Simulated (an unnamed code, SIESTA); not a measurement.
## Code comparison for MoN2 (C2/m, 6 atoms in the cell)

Self-consistent single point, started without magnetic moments; both codes stay non-magnetic, and no magnetic order was tried.

```
MoN2
1.0
    5.36041    -1.86751     0.00000
    5.36041     1.86751     0.00000
   -1.58449     0.00000     3.87010
Mo N
2 4
Direct
  0.38315   0.38315   0.69216
  0.61685   0.61685   0.30784
  0.16660   0.16660   0.44347
  0.83340   0.83340   0.55653
  0.41500   0.41500   0.15509
  0.58500   0.58500   0.84491
```

Shared settings, as the unnamed code writes them: kpoints.mp_grid.grid = 6 6 6; magnetization.spin_orbit = true; scf.occupations.method = fermi_dirac; scf.occupations.width = 0.1 eV. Potentials and cutoffs stand in the table.

```
code                                                                                                                                                               model  pressure (GPa)  largest force (eV/Å)       cutoff
------  ----------------------------------------------------------------------------------------------------------------------------------------------------------------  --------------  --------------------  -----------
unnamed                                                                                                         PBEsol with spin-orbit coupling, PAW files made with PBE           -9.08                 0.501      default
SIESTA  GGA PBEsol with spin-orbit coupling, numerical atomic orbitals DZP, PseudoDojo PBEsol fully relativistic norm-conserving potentials (rewritten from UPF to PSML)               –                 0.184  grid 400 Ry
```

Size of the force on each atom (eV/Å): Sizes of forces hide their directions: on N5 and N6 the two codes' forces point in nearly opposite directions, so they disagree by more than the sizes suggest.

```json
[
 {"code": "unnamed code", "Mo1": "0.183", "Mo2": "0.183", "N3": "0.312", "N4": "0.312", "N5": "0.501", "N6": "0.501"},
 {"code": "SIESTA", "Mo1": "0.122", "Mo2": "0.122", "N3": "0.184", "N4": "0.184", "N5": "0.158", "N6": "0.158"}
]
```

A dash marks a value that a program does not give, or that is left out as unsure.

The spread over the programs that give each value: largest force within 0.317 eV/Å.

SIESTA uses small atom-centred bases, whose incompleteness enters pressures, forces and empty levels differently from a plane-wave cutoff.

The starting cell comes from a database of computed structures (which also holds hypothetical and non-ambient phases and stackings), without a prior relaxation at this level. Its lattice was rescaled by a random factor within 2.5 % of one.

Keys are those of the unnamed code.
